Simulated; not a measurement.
This concerns the energy of one form of Si over another. The value is E(A) − E(B), in meV per atom.

A: Si (Ia-3), 8 atoms in the cell; this is a cell whose start was taken from, or built on, an entry of a structure database, and that this text hasn't matched to a measured one, k-point mesh 8×8×8 on the run's own vectors.
```yaml
crystal:
  lattice:
    - [-3.32896, 3.32896, 3.32896]
    - [3.32896, -3.32896, 3.32896]
    - [3.32896, 3.32896, -3.32896]
  atoms:
    - { symbol: Si, position: [0.20300, 0.20300, 0.20300] }
    - { symbol: Si, position: [0.79700, 0.79700, 0.79700] }
    - { symbol: Si, position: [0.00000, 0.29700, 0.50000] }
    - { symbol: Si, position: [0.00000, 0.70300, 0.50000] }
    - { symbol: Si, position: [0.29700, 0.50000, 0.00000] }
    - { symbol: Si, position: [0.70300, 0.50000, 0.00000] }
    - { symbol: Si, position: [0.50000, 0.00000, 0.29700] }
    - { symbol: Si, position: [0.50000, 0.00000, 0.70300] }
```

B: Si (diamond, Fd-3m), 2 atoms in the cell, k-point mesh 10×10×10 on the run's own vectors.
```
CELL_PARAMETERS angstrom
      0.00000     2.73499     2.73499
      2.73499     0.00000     2.73499
      2.73499     2.73499     0.00000
ATOMIC_POSITIONS crystal
  Si 0.75000 0.75000 0.75000
  Si 0.50000 0.50000 0.50000
```

Computed with an electronic-structure code (plane waves, PAW), the program's default PAW set, cutoff 420 eV. The structures are at rest with PBE; other levels are single points on them. HSE06 runs on coarser k-point meshes, mended by the PBE difference between the two meshes. Neutral cells; Fermi-Dirac smearing of at most 0.05 eV in the solids, energies taken to zero width. The lattices are those relaxed with PBE, so at other levels the solids can be strained, which adds to the spread. A dispersion term (D3(BJ), or D4 for r2SCAN) was computed beside these levels and is taken off wherever the name lacks it. Nuclei at rest; no vibrational terms. Cells are local rest points, mostly with their start's symmetry. No phonons were computed, so the higher form may be unstable once its symmetry is let go.

Question: Estimate the value that PBE returns for this input.

Answer: 157 meV/atom for A less B, so Si (diamond, Fd-3m) (B) lies lower.

Question: How does the value move with the functional?

Answer: 
```csv
Functional,value (meV/atom),less PBE
HSE06,175,18
```

The levels shown span 18 meV/atom, from PBE (157) to HSE06 (175).

The program is a first-principles code.
